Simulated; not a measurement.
## What 3 layers does to hypothetical diamond Hf

The parent structure is Hf in the diamond structure (space group Fd-3m, No. 227; a = 6.376 Å; a hypothetical phase, not in the database extracts checked). Axes: x, y, z lie along the cube axes.

Perturbation: a free-standing slab of 3 layers (6 atoms, 2 a layer) is cut normal to [110], with 15 Å of vacuum and the in-plane cell held at bulk.

Level of theory: PBEsol (PAW, no SOC). Γ-centred 10×8×1 mesh, Fermi–Dirac width 0.05 eV, for the changed cell.

```tsv
quantity	base	changed	shift
layer's space group (with vacuum)	–	Pmma (No. 51)	–
band gap	zero	zero	–
excess energy per area of both faces (slab less bulk energy over the cell's area) (uncertain by up to 0.03 J/m²)	–	0.03 J/m²	–
thickness between the outermost nuclei	–	5.33 Å	–
change of the spacing d12 from its bulk value of 2.254 Å	–	+18.2 %	–
```

The slab rebuilds on relaxation: atoms of the middle layer slide by about 1.3 Å within the plane, and the diamond bonding is lost. The small excess energy therefore compares a rebuilt film with bulk diamond Hf and is not twice the surface energy of a diamond-structure face. Slab and bulk use different k-meshes, which limits the precision of the excess energy. With Hf present, leaving out spin-orbit coupling can change the band edges. Stability against distortions was not tested. All final runs are without spin polarisation. Hf has a high density of states at the Fermi level and may be magnetic at this level.
